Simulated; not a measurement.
# What biaxial strain −4.44 %, plane normal [110], relaxed out of plane does to Mg2Si

The parent structure is Mg2Si (space group Fm-3m, No. 225; a = 6.338 Å). Axes: x, y, z lie along the cube axes.

It is then changed as follows: biaxial strain −4.44 %, plane normal [110], relaxed out of plane (Cartesian); in-plane vectors clamped, the third vector and the atoms free.

The values are results of r2SCAN, PAW, 500 eV (spin-orbit coupling left out), not measurements. k-mesh 9×9×9 (Γ-centred); smearing 0.05 eV (Fermi–Dirac).

* **Volume per atom**: 19.75 Å³ (base 21.22 Å³)
* **Space group**: Immm (No. 71) (base Fm-3m (No. 225))
* **Shortest interatomic distance**: 2.635 Å (base 2.744 Å)
* **Energy relative to the base (free energy F)**: +41 meV/atom
* **Band gap**: zero (base 0.45 eV)
* **Out-of-plane strain**: +1.96 % (rough)
* **Mean in-plane stress (compression positive)**: +7.4 GPa (rough)

A case with no gap was solved on a k-mesh chosen for an insulator, which is coarse for it. Without a gap, meshes like the base's 9×9×9 leave anisotropic stresses uncertain by several tenths of a GPa, and small strain energies with them. Whether these cells are dynamically stable was not tested. All final runs are without spin polarisation. The zero or small gap of Mg2Si under biaxial strain −4.44 %, plane normal [110], relaxed out of plane can change with the level of theory.
